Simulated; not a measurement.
```yaml
crystal:
  lattice:
    - [3.41582, 0.00000, 0.00000]
    - [1.70791, 2.95819, 0.00000]
    - [1.70791, -0.98606, 0.71796]
  atoms:
    - { symbol: Be, position: [0.00000, 0.00000, 0.00000] }
```

No spin polarisation.

Method: plane-wave PAW DFT at the PBEsol level (unnamed code 420 eV), scalar-relativistic without spin-orbit coupling. Γ-centred 37×37×37 mesh, Fermi–Dirac width 0.1 eV.

Q: What pressure (mean of the normal stresses, compression positive) does the calculation give?

A: 9.3 GPa.

Q: What is the computed band gap?

A: Zero.

The cells carry an imposed strain or load. Whether these cells are dynamically stable was not tested. The cell was made from Be in the bcc (W type) structure (space group Im-3m, No. 229; a cell from a computed database, its experimental status unchecked) by this change: biaxial strain −3.12 %, plane normal [111], relaxed out of plane. This is not the structure that Be has at room temperature and ambient pressure.
